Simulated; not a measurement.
An H-capped Sn nanowire along [110], 8 atoms a period besides the caps, relaxed period 4.702 Å, atoms relaxed at each strain.

```json
[
 {"strain": "-0.015", "energy (meV a period)": "+14.4", "axial force (nN)": "-0.68"},
 {"strain": "+0.015", "energy (meV a period)": "+15.3", "axial force (nN)": "+0.66"}
]
```

Computed with PBE (plane waves to 420 eV, PAW). Mesh 1×1×8. No spin polarisation. One-dimensional cell, images about 11 Å apart. An idealised model, cut from the bulk lattice. Only distortions within the start's symmetry and period were free. Values not marked SOC lack spin–orbit coupling. Buckling under compression is shut out by symmetry and the short period. Energies are free energies at a Fermi–Dirac width of 0.02 eV, from the unstrained cell.

Largest distance between nuclei across the axis 10.6 Å.

Q: Work out the axial stiffness dF/dε in two ways, and what it means for a modulus.

A: From the forces: (+0.66 − (-0.68))/0.030 = 44.7 nN. From the energies: (E₊ + E₋)/(ε² c) = 0.0297 eV/(0.015² × 4.702 Å) = 28.07 eV/Å = 45.0 nN. The two agree to within 2 %. A modulus needs an area, which is a convention at this size: a disc as wide as the nuclei (10.6 Å) gives 51 GPa, one 2.5 Å wider 33 GPa.
